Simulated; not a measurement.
Bi2Te3: Sb on a Bi site, symmetric start

Start from a 15-atom supercell of Bi2Te3 in the Bi2Te3 type structure (space group R-3m, No. 166; a = 4.387 Å, c = 30.286 Å (hexagonal axes)) at its relaxed geometry.

Modification: one Bi atom is replaced by Sb, atoms relaxed at fixed cell.

Level of theory: PBE-D3(BJ) (PAW; 420 eV plane waves; spin-orbit coupling left out). Γ-centred 3×4×4 mesh, Fermi–Dirac width 0.01 eV.

The pressure goes from zero to -0.3 GPa and the energy gained by relaxation amounts to 0.05 eV. The mean distance from the defect site to its nearest host atoms drops by 0.08 Å to 2.99 Å.

Cost of the whole job for the changed cell (relaxation, final SCF and bands): around 30 core-minutes (rough).

The magnetic state is the one reached from the starting moments; the real material's order can differ, and small cells can't hold many antiferromagnetic ones. In so small a cell the defect repeats every few ångströms: this is an ordered compound, not a dilute defect. The defect started on the symmetric site and kept its symmetry, so it may sit on a saddle. Starting moments died away, wholly or in part, for Sb on a Bi site; another magnetic solution may exist. The defect cell is spin-polarised and ends with 0.0 μB.
